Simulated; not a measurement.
A user runs the unnamed code on BaO (Fm-3m, 2 atoms in the cell) and asks whether the run is sound. The aim is a self-consistent single point with DFT, LDA (PW92), plane waves, PAW files made with PBE.

The input file:

Unnamed-code input:
```yaml
crystal:
  lattice:
    - [0.000000, 2.772811, 2.772811]
    - [2.772811, 0.000000, 2.772811]
    - [2.772811, 2.772811, 0.000000]
  atoms:
    - { symbol: Ba, position: [0.000000, 0.000000, 0.000000] }
    - { symbol: O, position: [0.500000, 0.500000, 0.500000] }
basis:
  ecutrho_ratio: 2
kpoints:
  mp_grid: { grid: [8, 8, 8] }
hamiltonian:
  xc: lda
  pseudopotentials: { paw: { folder: ./paw }, kind: paw }
scf:
  occupations: { method: fixed }
output:
  forces: true
  eigenvalues: true
  stress: true
```

The program printed (abridged):

```
WARN basis.ecutwfc = 420 eV, the default
WARN basis.ecutrho_ratio = 2 (ecutrho = 840 eV) is below the records' recommended cutoff
   [... lines left out ...]
WARN dft: RAYON_NUM_THREADS=1 ignored (pool sized by the plan → 1); use --threads N
Pseudopotentials: kind: paw
Pseudopotential: Ba, paw, valence charge 10
Pseudopotential: O, paw, valence charge 6
Crystal: 2 atoms, lattice volume = 42.637 Å³
Basis set: ecut = 420 eV, 869 PW (Γ)
Bands: 12, of which v1, the nominal top of the filled ones, is band 8 counted from 1 (7 counted from 0)
Symmetry: 48 space group operations
Space group: Fm-3m (ITA 225), of the structure as read, at distance tolerance 3.5e-5 Å
k-points: 29 of 512
PAW frozen core: Ba, regenerated for the run's functional, and the local potential with it
PAW frozen core: O, regenerated for the run's functional, and the local potential with it
Initial density: superposition of atomic densities (chi_scale 0.1, normalization cell, long waves kept (reshape's long-wave potential 0.00 eV rms))
Initial wavefunctions: pseudopotential atomic-orbital guess
Eigensolver: davidson
Functional: x = slater, c = lda
SCF iter   1: F=—  HF=-6338.528487 eV  |F-HF|=—  |Δ(HF+E_count)|=         —  Δρ=1.10e-1  dr2=4.60e0  ethr=3.10e-3  ⟨swp⟩=4.6  Hψ=1957  notcnv=0  defer=35
all-band conjugate gradients solve this SCF's bands
preconditioner: auto → none
SCF iter   2: F=—  HF=-6339.132176 eV  |F-HF|=—  |Δ(HF+E_count)|=   6.04e-1  Δρ=1.23e-1  dr2=6.38e0  ethr=3.10e-3  ⟨swp⟩=3.6  Hψ=1074  notcnv=0  defer=53
   [... lines left out ...]
SCF iter   7: F=—  HF=-6337.692905 eV  |F-HF|=—  |Δ(HF+E_count)|=   2.73e-7  Δρ=1.17e-4  dr2=1.04e-5  ethr=4.98e-7  ⟨swp⟩=2.6  Hψ=605  notcnv=0  defer=52
SCF iter   8: F=—  HF=-6337.692902 eV  |F-HF|=—  |Δ(HF+E_count)|=   2.36e-6  Δρ=2.66e-5  dr2=4.37e-7  ethr=6.49e-8  ⟨swp⟩=2.0  Hψ=431  notcnv=0  defer=52
SCF iter   9: F=-6337.692902 eV  HF=-6337.692902 eV  |F-HF|=6.40e-9  |Δ(HF+E_count)|=   9.84e-8  Δρ=4.02e-6  dr2=7.78e-9  ethr=6.25e-10  ⟨swp⟩=7.9  Hψ=2434  notcnv=0
SCF 1 converged in 9 iterations: F = -6337.692902 eV  dr2 = 7.78e-9
Free energy (F): -6337.692902 eV
Internal energy: -6337.692902 eV  (E = F + TS)
E sigma→0 (E₀):  -6337.692902 eV
Fermi energy:    8.148277 eV
--- Forces (eV/Å), atoms counted from 1 ---
  atom   1  Ba    -0.00000000    -0.00000000     0.00000000
  atom   2  O     -0.00000000     0.00000000     0.00000000
--- Stress (GPa, compression-positive) ---
       -4.357575      -0.000000       0.000000
       -0.000000      -4.357575      -0.000000
        0.000000      -0.000000      -4.357575
  P = ⅓ Tr σ = -4.3576 GPa (-43.576 kbar)
  The stress holds the Pulay correction, which leaves out the density cutoff's part. Without it, at fixed plane waves, as pw.x and ABINIT print it …
settings of this run that can trade accuracy for cost: basis.ecutrho_ratio < 4. Do not mix this run's numbers with those of runs without the same settings …
```

### Question
Is anything amiss in this input, and did it matter?

### Answer
The results are close to the sound ones and would serve for rough work. The doubtful point is a density cutoff or grid that is too coarse. The charge density holds wave vectors up to twice those of the orbitals (four times the energy cutoff), and augmentation charges need more still. The run converged in 9 iterations without an error; against the sound input the free energy falls by 1.6 meV/atom, the pressure goes from -4.53 to -4.36 GPa and the gap on the mesh stays at 1.918 eV. The full log also holds (shortened here): “WARN basis.ecutrho_ratio = 2 (ecutrho = 840 eV) is below the records' recommended cutoff”. At a fixed set of plane waves, without the program's Pulay estimate, the pressure is -4.67 GPa against -4.84 GPa.

The sound input it was made from differs as follows (other fixes are possible):
```diff
-basis:
-  ecutrho_ratio: 2
```

With that input, the run converged in 9 iterations: free energy E − TS (on the zero of these files) -6337.6896 eV; top of the valence band (on the code's own zero) 8.15 eV; gap on the k-point mesh 1.92 eV; pressure -4.53 GPa (DFT, LDA (PW92), plane waves, PAW files made with PBE).

On the sound input: the starting cell comes from a database of computed structures (which also holds hypothetical and non-ambient phases and stackings), without a prior relaxation at this level. Its lattice was rescaled by a random factor within 2.5 % of one. With a pressure of about -5 GPa the cell is away from its equilibrium volume at this level. The unnamed code's pressure includes its estimate of the finite-basis (Pulay) stress.
